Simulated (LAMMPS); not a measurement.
Size effects in liquid Cu at 1490 K and zero pressure.

Level of theory: classical MD, pair style eam/fs, file CuZr_mm.eam.fs (LAMMPS).

```tsv
atoms	volume	first peak of g(r)	D(Cu)	viscosity	rough cost (core-seconds per simulated ps)
108	13.19 ± 0.01 Å³/atom	2.57 Å, height 2.5	(3.3 ± 0.3) × 10^-5 cm²/s	4.4 ± 0.2 mPa s	0.15
256	13.259 ± 0.004 Å³/atom	2.54 Å, height 2.6	(3.4 ± 0.1) × 10^-5 cm²/s	-	0.6
2048	13.258 ± 0.002 Å³/atom	2.53 Å, height 2.5	(3.90 ± 0.09) × 10^-5 cm²/s	-	2.8
16384	13.256 ± 0.001 Å³/atom	2.53 Å, height 2.5	(3.96 ± 0.01) × 10^-5 cm²/s	2.9 ± 0.3 mPa s	21
```

Periodic images slow diffusion in small cells, by a term that falls as 1/L. Costs are rough.

Errors of D are the spread over four groups of atoms in one short run; a floor of about 5 %, a picked value, is safer.

The viscosities come from single runs of 240 ps (108 atoms) and 30 ps (16384 atoms), and their true errors can be well above those printed. Their difference is no safe measure of a size effect, since viscosity depends much less on cell size than diffusion does.

Uncertainties are statistical and leave out the potential's own error.
